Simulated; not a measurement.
**One hop of S vacancy in BeS (F-43m), neutral cell**

Defect: S vacancy in BeS (F-43m), neutral cell. Calculation: PBE, PAW (plane waves to 420 eV).

Settings: 64 host sites, the relaxed PBE lattice, a 2×2×2 k-point mesh shifted by half a step, smearing 0.01 eV, spin-restricted, no image-charge correction. Static, classical nuclei. The charge state is imposed; whether it is stable for some Fermi level was not computed. Forms of the defect that were not tried may lie lower.

```csv
Route,Start site over the lowest site run (eV),Hop (Å),Forward barrier (eV),Backward barrier (eV),Neighbours at the start,Neighbours at the saddle,Saddle order
a nearby S atom hops onto the vacant site,0.00,3.35,3.78,3.78,"3 Be at 2.11, Be at 2.13 Å","Be at 1.94, 2 Be at 2.46, 2 Be at 2.49 Å","not checked, on a symmetry element"
```

Paths come from CI-NEB runs.  A band can be held on a symmetry element, so unchecked saddle points there may be too high.
